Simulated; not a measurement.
Consider CuI in the zinc blende structure (space group F-43m, No. 216; a = 5.939 Å).

The change: a hydrostatic pressure of 2.1 GPa.

Levels (PAW): PBEsol (420 eV, no spin-orbit coupling); PBEsol+SOC (420 eV, with spin-orbit coupling).

The geometry is relaxed with PBEsol.

| Property | Value |
|---|---|
| PBEsol lowest conduction level above the VBM at special points | Γ 1.29 eV; L 2.14 eV; X 2.39 eV; K 2.90 eV |
| PBEsol pressure | 2.10 GPa |
| PBEsol width of the top valence band | 1.90 eV |
| PBEsol electron mass | 0.14 mₑ (at Γ) |

Predict the lowest conduction level above the VBM at special points, pressure, width of the top valence band and electron mass from PBEsol+SOC.

The lowest conduction level above the VBM at special points becomes Γ 1.11 eV; L 1.96 eV; X 2.20 eV; K 2.71 eV (PBEsol: Γ 1.29 eV; L 2.14 eV; X 2.39 eV; K 2.90 eV); the pressure grows by 0.064 GPa, from 2.10 GPa to 2.17 GPa; the width of the top valence band rises by 0.09 eV to 1.99 eV; the electron mass stays 0.14 mₑ (at Γ). The threefold valence maximum splits by Δso ≈ 0.52 eV.

Single points use the geometry relaxed with PBEsol. The spin-orbit shifts are approximate. Spin-orbit coupling, missing from the scalar runs, can matter with I. The levels and masses belong to the bands next to the band gap. Load acts through the strain it causes; cell and atoms are relaxed under it. Effective masses come from finite differences of ±0.01 Å⁻¹. No phonon test of stability was made. Tetrahedral semiconductors of this kind turn to denser phases somewhere between about 1 and 50 GPa; those were not computed, so compressed cells here can lie past the real transition. The runs without spin-orbit coupling are not spin-polarised.
